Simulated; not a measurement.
Start from InAs in the zinc blende structure (space group F-43m, No. 216).

```
CELL_PARAMETERS angstrom
      0.00000     3.09317     3.09317
      3.09317     0.00000     3.09317
      3.09317     3.09317     0.00000
ATOMIC_POSITIONS crystal
  In 0.00000 0.00000 0.00000
  As 0.25000 0.25000 0.25000
```

Cartesian axes are those of the cell as printed.

Calculations: PBE, spin-orbit coupling left out.

Before the change:

* **Volume per atom**: 29.59 Å³
* **Pressure**: 0.0 GPa

Now apply this change: compressive biaxial strain of 2.50 % in the plane normal to [001], as in epitaxy on a mismatched substrate; the out-of-plane cell vector and the atoms relax.

Task: How does this affect the volume per atom?

Result: The volume per atom shrinks by 0.72 Å³ (29.59 Å³ → 28.87 Å³).

Task: What happens to the pressure?

Result: The pressure (mean of the normal stresses, compression positive) goes from zero to 1.2 GPa.

Task: What happens to the energy relative to the base?

Result: The energy increases by 8.4 meV/atom.

A case with no gap was solved on a k-mesh chosen for an insulator, which is coarse for it. Stability against distortions was not tested. The final runs are not spin-polarised.
